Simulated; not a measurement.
Starting structure for H2O on the 1x1 (110) surface of 3C silicon carbide (cut with top plane C + Si), one in a 2x2 cell, started at the site 'over Si at depth 1.5 Å'.

Host crystal: 3C silicon carbide, with a band gap (PBE, scalar-relativistic without spin-orbit coupling).

```xyz
51
Lattice="6.1943 0.0000 0.0000 0.0000 8.7600 0.0000 0.0000 0.0000 27.0000" Properties=species:S:1:pos:R:3 pbc="T T T"
C      0.0000     3.2273     9.6400
C      0.0000     7.6073     9.6400
C      3.0971     3.2273     9.6400
C      3.0971     7.6073     9.6400
Si     1.5486     2.3762     9.8826
Si     1.5486     6.7562     9.8826
Si     4.6457     2.3762     9.8826
Si     4.6457     6.7562     9.8826
C      1.5486     1.0384    11.1621
C      1.5486     5.4184    11.1621
C      4.6457     1.0384    11.1621
C      4.6457     5.4184    11.1621
Si     0.0000    -0.0299    11.1216
Si     0.0000     4.3501    11.1216
Si     3.0971    -0.0299    11.1216
Si     3.0971     4.3501    11.1216
C      0.0000     3.2647    12.7216
C      0.0000     7.6447    12.7216
C      3.0971     3.2647    12.7216
C      3.0971     7.6447    12.7216
Si     1.5486     2.1693    12.7410
Si     1.5486     6.5493    12.7410
Si     4.6457     2.1693    12.7410
Si     4.6457     6.5493    12.7410
C      1.5486     1.0745    14.2783
C      1.5486     5.4545    14.2783
C      4.6457     1.0745    14.2783
C      4.6457     5.4545    14.2783
Si     0.0000    -0.0209    14.2591
Si     0.0000     4.3591    14.2591
Si     3.0971    -0.0209    14.2591
Si     3.0971     4.3591    14.2591
C      0.0000     3.2281    15.8378
C      0.0000     7.6081    15.8378
C      3.0971     3.2281    15.8378
C      3.0971     7.6081    15.8378
Si     1.5486     2.1597    15.8784
Si     1.5486     6.5397    15.8784
Si     4.6457     2.1597    15.8784
Si     4.6457     6.5397    15.8784
C      1.5486     1.0368    17.3600
C      1.5486     5.4168    17.3600
C      4.6457     1.0368    17.3600
C      4.6457     5.4168    17.3600
Si     0.0000     0.1858    17.1174
Si     0.0000     4.5658    17.1174
Si     3.0971     0.1858    17.1174
Si     3.0971     4.5658    17.1174
O      1.5486     2.1597    18.7200
H      2.1486     2.9297    18.8700
H      2.1486     1.3897    18.8700
```

Level of theory: PBE (plane waves to 420 eV, PAW).

Slab: 51 atoms, 7.7 Å thick at the start under the adsorbate (thin: gaps and levels are the slab's own); k 3x3x1, smearing 0.01 eV, dipole-corrected; 24 atoms held, the rest relaxed; no symmetry held; no spin, no spin-orbit, no U, no dispersion correction. Held atoms (counted from 1): 1, 2, 3, 4, 5, 6, 7, 8, 9, 10, 11, 12, 13, 14, 15, 16, 17, 18, 19, 20, 21, 22, 23, 24.

Question: Which atoms move most when this structure relaxes, how far, and what energy is gained?

Answer: the energy falls by 5.58 eV; the adsorbate came apart. At the end it is bonded to C + Si. In PBE it is, or lies within 0.03 eV of, the lowest of the starts that converged. Moves over a fifth of the largest (Å, atoms counted from 1):

```
atom     Δx    Δy     Δz
----  -----  ----  -----
H50   -1.99  1.05   0.71
O49   -1.46  1.30   0.04
H51   -0.64  0.25  -0.61
```

Path of the relaxation:

```json
[
 {"step": "1", "E − E_final (eV)": "5.584"},
 {"step": "6", "E − E_final (eV)": "3.020"},
 {"step": "11", "E − E_final (eV)": "2.437"},
 {"step": "16", "E − E_final (eV)": "1.751"},
 {"step": "20", "E − E_final (eV)": "1.335"},
 {"step": "26", "E − E_final (eV)": "0.292"},
 {"step": "32", "E − E_final (eV)": "0.001"},
 {"step": "37", "E − E_final (eV)": "0.000"}
]
```
